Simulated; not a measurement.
A junction of GaAs and AlAs (wurtzite type) with the (0001) plane, the lattice of GaAs, an extra in-plane strain of -3 %, plain interfaces has a valence offset of -0.50 eV and a conduction offset of +0.49 eV (AlAs less GaAs; cell of 6/6 layers).

Plane-wave PAW runs of the program at 420 eV without spin–orbit coupling: superlattices relaxed at PBE give the line-up of the potential, and HSE06 the edges of the strained bulks, on coarser meshes and at the points of PBE's edges. Conduction edges are the lowest valleys, and lattices are PBE's, which mostly lie over measured ones. Materials are held in the type named, stable or not, and perovskites are cubic and untilted by symmetry.

The pair is picked from cases where an offset moves by 0.05 eV or more; larger jumps than 0.2 eV per 1 % of strain, or 0.6 eV, are left out as doubtful line-ups.

Task: How do they change on going to an extra in-plane strain of 0 %, all else kept?

Result: The valence offset stays within 0.05 eV, at -0.47 eV, and the conduction offset moves by +0.42 eV to +0.91 eV.
